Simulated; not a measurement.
Structures of equal composition on the (111)B surface of zinc-blende GaAs (As plane on top): 2x2 O adatom at H3; 2x2 O adatom at T4. The slabs share one bottom face, and each structure is named by its start. These are constructed structures in small cells; real faces may alloy, dewet or reconstruct in larger ones, and not all known structures of the face are among them. Slabs of about 14 Å, Fermi-Dirac smearing of 0.025 eV. Bottom of the slabs: H caps. Relaxed from the named starts with such symmetry as they have, on meshes of like density; energies extrapolated to zero smearing; spin only where a row says so; no spin-orbit coupling, no U. Brackets mark spin-polarised runs, whose order is one that fits the cell. Where a second, spin-polarised start was run, the lower counts.

Method: r2SCAN, at the PBE geometry (plane waves to 500 eV, PAW).

Task: Put the candidates in order of energy per 1x1 cell, lowest first, for r2SCAN, at the PBE geometry.

Result: 2x2 O adatom at T4 (0.000 eV (2 As–O bonds formed) [spin, 0.3 μB a cell], no gap on the mesh), 2x2 O adatom at H3 (0.184 eV (1 As–Ga bonds broke) [spin, 0.4 μB a cell], no gap on the mesh)
